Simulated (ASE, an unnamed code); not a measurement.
KZnF3 (cubic perovskite), cell K8Zn8F24, begun in the crystal structure [in the CHGNet run: it stayed crystalline; mean temperature 585 K (target 570 K); density 3.67 g/cm³, volume +10 % from the start crystal's], 570 K. 6 frames were taken from MD with ASE with the machine-learned potential CHGNet 0.3.0 and computed both with PBE (unnamed code) and with the machine-learned potential CHGNet 0.3.0.

plane-wave cutoff: 420 eV
k-points: Γ only
Fermi-Dirac width: 0.049 eV
spin: not polarised; no spin-orbit coupling

The cell was prepared with CHGNet: settle: 800 steps of 1.5 fs, 570 K, Langevin with a Berendsen-type barostat every 10 steps; hold: 300 steps, 570 K, NVT (Langevin) at the mean cell. A crystal that survives a few picoseconds in a small periodic cell needn't be the stable phase at this temperature. On the run's last frame a denser k-mesh moved the forces by 0.007 eV/Å rms, the static pressure by 0.01 GPa and the free energy by 1 meV/atom, which is about how far such values are converged.

### Question
How well does the machine-learned potential reproduce the DFT forces, energies and pressure here?

### Answer

```json
{
 "rms force component in DFT": "0.50 eV/Å",
 "rms force difference, CHGNet less DFT": "0.056 eV/Å",
 "relative_force_difference": "11 %",
 "slope of CHGNet against DFT forces": "0.95",
 "rms_difference_of_relative_energies": "1.3 meV/atom",
 "spread of DFT energies over the frames": "6.5 meV/atom",
 "static pressure, CHGNet less DFT": "+0.10 GPa",
 "force_difference_by_element": "F 0.054, K 0.056, Zn 0.060 eV/Å"
}
```
Forces are off by 11 % of their rms size. The potential was trained on another code's PBE and PBE+U relaxation paths of database crystals (MPtrj), so part of the difference is that of settings: a denser k-mesh moves the DFT forces of one frame by 0.007 eV/Å rms and its pressure by 0.01 GPa.
